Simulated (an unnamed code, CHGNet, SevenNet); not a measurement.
# HfSiO4 (I4₁/amd, No. 141, 12 atoms in the cell; start COD 9000852): properties by level of theory

```json
[
 {"level (code)": "CHGNet-r²SCAN", "lattice constant a (Å)": "6.539", "c axis length (Å)": "5.971"},
 {"level (code)": "SevenNet-0", "lattice constant a (Å)": "6.628", "c axis length (Å)": "6.000"},
 {"level (code)": "LDA (unnamed code)", "lattice constant a (Å)": "6.524", "c axis length (Å)": "5.923"},
 {"level (code)": "PBEsol (unnamed code)", "lattice constant a (Å)": "6.584", "c axis length (Å)": "5.966"},
 {"level (code)": "PBE-D3(BJ) (unnamed code)", "lattice constant a (Å)": "6.608", "c axis length (Å)": "5.997"}
]
```

Caveats: the relaxation could not lower the start's symmetry, so the cell can be a saddle point above a distorted one (CHGNet-r²SCAN, SevenNet-0, PBE-D3(BJ)). The unnamed code's density-functional and Hartree–Fock values are scalar-relativistic unless marked +SOC, with PAW data made under PBE.

Computed values are for the static lattice.

The unnamed code is a first-principles code.
